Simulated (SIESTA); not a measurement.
# Several settings converged on a (100) slab of NiTe (cut from a parent of space group no. 194; 8 atoms in the cell)

```xyz
8
Lattice="3.9704 0.0000 0.0000 0.0000 5.2671 0.0000 0.0000 0.0000 19.7308" Properties=species:S:1:pos:R:3 pbc="T T T"
Ni     1.9852     0.0000     8.1462
Ni     1.9852     2.6335     8.1462
Te     0.0000     1.3168     9.2923
Te     0.0000     3.9503     7.0000
Ni     0.0000     0.0000    11.5846
Ni     0.0000     2.6335    11.5846
Te     1.9852     1.3168    12.7308
Te     1.9852     3.9503    10.4385
```

Base method: LDA PW92, numerical atomic orbitals TZP, PseudoDojo LDA standard norm-conserving potentials (rewritten from UPF to PSML) (SIESTA).

Base settings: XC.functional = LDA; XC.authors = PW92; potentials = PseudoDojo LDA standard; PAO.BasisSize = TZP; PAO.EnergyShift = 0.01 Ry; MeshCutoff = 400 Ry; kgrid.MonkhorstPack = 4 3 1; OccupationFunction = MP; OccupationMPOrder = 0; ElectronicTemperature = 1160.45 K.

**The vacuum**

The mesh stays at the base's, so the ladder's end is converged at best in this setting alone.

Only quantities that move along the ladder and can be compared are tabulated; forces are left out, as grid noise moves with the cell.

| vacuum between outermost atoms (Å) | free energy less the last step's (meV/atom) |
|---|---|
| 3.0 | -76.64 |
| 4.0 | -24.37 |
| 5.0 | -1.01 |
| 6.0 | 0.01 |
| 7.0 | -0.01 |
| 8.0 | 0.03 |
| 10.0 | 0.00 |
| 12.0 | 0.01 |
| 14.0 | 0.01 |
| 17.0 | 0.00 |
| 20.0 | -0.02 |
| 25.0 | -0.01 |
| 30.0 | 0.00 |

Smallest vacuum between outermost atoms (Å) that holds the free energy within 5 meV/atom of the last step, with all finer ones: 5.0; the step before is off by 24 meV/atom.

**The k-point mesh**

Only quantities that move along the ladder and can be compared are tabulated.

```tsv
kgrid.MonkhorstPack	free energy less the last step's (meV/atom)	largest difference of a force vector from the last step's (eV/Å)
2 1 1	-13.86	0.701
2 2 1	51.22	0.206
3 2 1	15.97	0.140
3 3 1	2.55	0.056
4 3 1	-7.76	0.084
5 4 1	-0.52	0.039
6 5 1	3.65	0.018
7 6 1	0.68	0.012
8 6 1	0.42	0.021
10 7 1	-0.39	0.013
11 9 1	0.32	0.014
13 10 1	-0.07	0.005
16 12 1	-0.10	0.001
18 14 1	0.05	0.002
21 16 1	0.00	0.000
```

Coarsest kgrid.MonkhorstPack that holds the forces within 0.01 eV/Å of the last step, with all finer ones: 13 10 1; the step before is off by 0.014 eV/Å.

Coarsest kgrid.MonkhorstPack that holds the free energy within 1 meV/atom of the last step, with all finer ones: 7 6 1; the step before is off by 3.7 meV/atom.

On the base run: the starting cell comes from a database of computed structures (which also holds hypothetical and non-ambient phases and stackings), without a prior relaxation at this level. The slab is cut from that crystal, and its faces are unrelaxed. Its lattice was rescaled by up to half a per cent. Spin polarisation is off, so a magnetic state, if there is one, cannot be reached. Values carry the incompleteness of an atom-centred basis. Without a gap this mesh is coarse (it stands for a supercell whose shortest in-plane vector is 16 Å).
